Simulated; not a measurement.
**Effort and miss along a sweep of kpoints.mp_grid.grid: a (100) slab of Ru (cut from a parent of space group no. 194; 6 atoms in the cell)**

```
Ru
1.0
    2.65042     0.00000     0.00000
    0.00000     4.17762     0.00000
    0.00000     0.00000    22.25350
Ru
6
Direct
  0.25000   0.25000   0.42975
  0.25000   0.75000   0.35949
  0.75000   0.25000   0.53512
  0.75000   0.75000   0.46487
  0.25000   0.25000   0.64051
  0.25000   0.75000   0.57025
```

Computed with PBE, PAW files (plane waves).

Base settings: kpoints.mp_grid.grid = 7 5 1; hamiltonian.xc = pbe; hamiltonian.pseudopotentials = {kind: paw} (the program's default PAW files); scf.occupations.method = cold; scf.occupations.width = 0.1 eV; efield.axis = 3; efield.dipole_correction = true.

Misses are taken against the tightest run, 30 19 1, which need not be fully converged itself. The energy is the free energy per atom.

The count of work is k-points × plane waves × bands × iterations; it is no time, and leaves out set-up, grids and terms that scale otherwise. Core times come from one kind of shared machine and are given to one figure; runs under 30 s give none.

The starting cell comes from a database of computed structures (which also holds hypothetical and non-ambient phases and stackings), without a prior relaxation at this level. The slab is cut from that crystal, and its faces are unrelaxed. Its lattice was rescaled in the plane by a random factor within 2.5 % of one. Spin polarisation is off. Without a gap this mesh is coarse (it stands for a supercell whose shortest in-plane vector is 19 Å).

| kpoints.mp_grid.grid | energy less reference (meV/atom) | largest difference in the force on any atom (eV/Å) | count of work / reference | core time / reference (rough) |
|---|---|---|---|---|
| 1 1 1 | -817.02 | 1.442 | 0.017 | – |
| 2 2 1 | 62.75 | 0.897 | 0.039 | – |
| 3 2 1 | 213.58 | 1.132 | 0.031 | – |
| 4 3 1 | -41.01 | 0.435 | 0.042 | – |
| 5 3 1 | -13.70 | 0.561 | 0.042 | – |
| 6 4 1 | 32.78 | 0.142 | 0.083 | – |
| 7 5 1 | 0.30 | 0.127 | 0.083 | – |
| 8 6 1 | -3.73 | 0.063 | 0.14 | – |
| 10 7 1 | -1.39 | 0.120 | 0.17 | – |
| 12 8 1 | -0.31 | 0.063 | 0.24 | 0.2 |
| 14 9 1 | -0.82 | 0.084 | 0.28 | 0.3 |
| 16 11 1 | 0.69 | 0.035 | 0.38 | 0.4 |
| 19 13 1 | 1.08 | 0.012 | 0.49 | 0.4 |
| 24 16 1 | -0.33 | 0.020 | 0.81 | 0.7 |
| 30 19 1 | 0.00 | 0.000 | 1.0 | 1 |

Coarsest setting among those run that, with all tighter ones, holds the energy within 20 meV/atom of the reference: 7 5 1, off by 0.30 meV/atom; it needs 0.083 of the reference's count of work. The coarser 5 3 1 also lies inside, but a setting between leaves the range again, so that is luck.

Coarsest setting among those run that, with all tighter ones, holds the energy within 1 meV/atom of the reference: 24 16 1, off by 0.33 meV/atom; its saving against the reference is no more than about a factor of 2 in the count of work. The coarser 7 5 1 also lies inside, but a setting between leaves the range again, so that is luck.

Smallest miss in the energy for at most 0.1 times the reference's count of work: 7 5 1, with a miss of 0.30 meV/atom at a count of 0.083.

The step from 2 2 1 to 10 7 1: it takes the miss in the energy from 63 to 1.4 meV/atom, for 4.3 times the count of work.

Keys are those of the program.
